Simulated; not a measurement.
Reference: Si (P6_3/mmc), r2SCAN with spin-orbit coupling, rigid bands (plane waves, PAW); axes and stresses refer to this cell.

```
Si
1.0
    3.82495     0.00000     0.00000
   -1.91247     3.31250     0.00000
    0.00000     0.00000     6.32372
Si
4
Direct
  0.33333   0.66667   0.00049
  0.66667   0.33333   0.50049
  0.33333   0.66667   0.37451
  0.66667   0.33333   0.87451
```

Seebeck coefficient, p-type 1e19 cm⁻³: 239 μV/K
hole conductivity mass: 0.43 mₑ
band gap: 0.58 eV

Change: biaxial stress in the c plane of -7.2 GPa (compression positive). What happens to Seebeck coefficient, p-type 1e19 cm⁻³, hole conductivity mass, band gap?

Seebeck coefficient, p-type 1e19 cm⁻³ rises to 266 μV/K; hole conductivity mass grows to 0.48 mₑ; band gap drops to 0.52 eV.

Change: uniaxial stress along c of -3.6 GPa (compression positive). What happens to Seebeck coefficient, p-type 1e19 cm⁻³, hole conductivity mass, band gap?

Seebeck coefficient, p-type 1e19 cm⁻³ moves little, to 240 μV/K; hole conductivity mass moves little, to 0.43 mₑ; band gap grows to 0.67 eV.

Masses are for dilute carriers at 300 K, harmonic means over directions unless an axis is named. Seebeck coefficients are for the stated density at 300 K, with one relaxation time for all states and whether or not that doping can be reached. Stresses and pressures are the targets of the relaxation.  The structure type is held under load, also where the real crystal would transform.

Si (P6_3/mmc) is not the form stable at room temperature and pressure; it is a metastable, high-pressure, high- or low-temperature or hypothetical form.
